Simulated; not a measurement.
Input:

```
HfO2
1.0
    3.55802     0.00000     0.00000
    0.00000     3.55802     0.00000
    0.00000     0.00000     5.17186
Hf O
2 4
Cartesian
  1.77901   1.77901   2.58593
  0.00000   0.00000   0.00000
  0.00000   1.77901   3.60587
  0.00000   1.77901   1.01994
  1.77901   0.00000   4.15192
  1.77901   0.00000   1.56599
```

Space group of this cell: P4_2/nmc. The cell is taken as given; by r2SCAN its mean pressure is 4.1 GPa.

Level of theory: r2SCAN (plane waves, PAW).

The current runs along the normal of the first two printed vectors; no spin-orbit coupling. Scaled by the factor s: all lengths (ions clamped). The meshes follow the cell: 10×10×6 and 10×10 across at s = 0.98, 8×8×6 and 8×8 across at s = 1.00, 8×8×6 and 8×8 across at s = 1.02.

```csv
s,mean pressure (GPa),slowest mid-gap decay constant κ (1/Å)
0.98,23.2,?
1.00,4.1,0.378
1.02,-10.5,0.365
```

### Question
Take the slope of the slowest mid-gap decay constant κ against ln s from the two given rows, extrapolate to s = 0.98, and say what the run there gives.

### Answer
Slope = (0.365 − 0.378) / ln 1.02 = -0.656 1/Å. The line gives 0.378 + (-0.656) × ln 0.98 = 0.391 1/Å. The run gives 0.393 1/Å, 0.002 1/Å over the line, 13 % of the predicted step.
